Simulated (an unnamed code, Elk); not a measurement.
An unnamed-code input for a self-consistent single point of PtAu (R-3m, 2 atoms in the cell) (DFT, LDA (PW92), plane waves, PAW files made with PBE):

Unnamed-code input:
```yaml
crystal:
  lattice:
    - [1.381457, 0.797585, 4.658339]
    - [-1.381457, 0.797585, 4.658339]
    - [0.000000, -1.595170, 4.658339]
  atoms:
    - { symbol: Pt, position: [0.500000, 0.500000, 0.500000] }
    - { symbol: Au, position: [0.000000, 0.000000, 0.000000] }
basis:
  ecutwfc: 30.9 Ry
kpoints:
  mp_grid: { grid: [11, 11, 11] }
hamiltonian:
  xc: lda
  pseudopotentials: { paw: { folder: ./paw }, kind: paw }
scf:
  occupations: { method: fermi_dirac, width: 0.0037 Ry }
output:
  forces: true
  eigenvalues: true
  stress: true
```

**Question.** Write the same calculation as an input for Elk.

**Answer.** This is the input that was run; spellings and numerical settings could be chosen otherwise. It covers the self-consistent ground state only: the forces and stress that the unnamed-code input also prints are not requested here, and stress is a separate task in Elk (440).

```
tasks
  0

xctype
  3

rgkmax
  7.0

rmtscf
  0.89

stype
  3

swidth
  0.00183747

avec
    2.6105760853    1.5072168056    8.8029849057
   -2.6105760853    1.5072168056    8.8029849057
    0.0000000000   -3.0144336112    8.8029849057

atoms
  2   : nspecies
  'Pt.in'   : spfname
  1   : natoms; atposl, bfcmt below
  0.5000000000  0.5000000000  0.5000000000    0.0 0.0 0.0
  'Au.in'   : spfname
  1   : natoms; atposl, bfcmt below
  0.0000000000  0.0000000000  0.0000000000    0.0 0.0 0.0

ngridk
  11 11 11
```

Basis settings and potentials, where a program has them, do not carry over. This input uses DFT, LDA (PW92), all-electron FP-LAPW, Elk's shipped species files, default APW+lo basis. LDA parametrisations can differ slightly between programs. The width in Ry is rounded to four decimals.

The starting cell comes from a database of computed structures (which also holds hypothetical and non-ambient phases and stackings), without a prior relaxation at this level. For this run, on top of that: lattice scaled by 0.98.
